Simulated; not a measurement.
## BaTiO₃ (space group R3m, No. 160)

Space group R3m, hexagonal axes (No. 160); a = b = 5.7275 Å, c = 7.0711 Å, α = β = 90.00°, γ = 120.00°

| atom | site | symmetry | x | y | z |
|---|---|---|---|---|---|
| Ba | 3a | 3m | 0.0000 | 0.0000 | 0.0035 |
| Ti | 3a | 3m | 0.0000 | 0.0000 | 0.5178 |
| O | 9b | .m | 0.1702 | 0.3405 | 0.3166 |
(The calculation used a cell of 5 atoms; values per cell refer to that cell.)

Calculations: PBE/PAW, scalar-relativistic without spin-orbit coupling, earlier PAW set. k-mesh 8×8×8 (Γ-centred); smearing 0.05 eV (Fermi–Dirac).

```yaml
volume_per_atom: 13.39 Å³
density: 5.78 g/cm³
band_gap: "2.63 eV (uncertain: the edges found on the path are not clean extrema)"
total_energy: -2031.961 eV/atom (σ→0; compares only within this code and set-up)
```

Whether these cells are dynamically stable was not tested. The final runs are not spin-polarised. This is not the structure that BaTiO3 has at room temperature and ambient pressure.
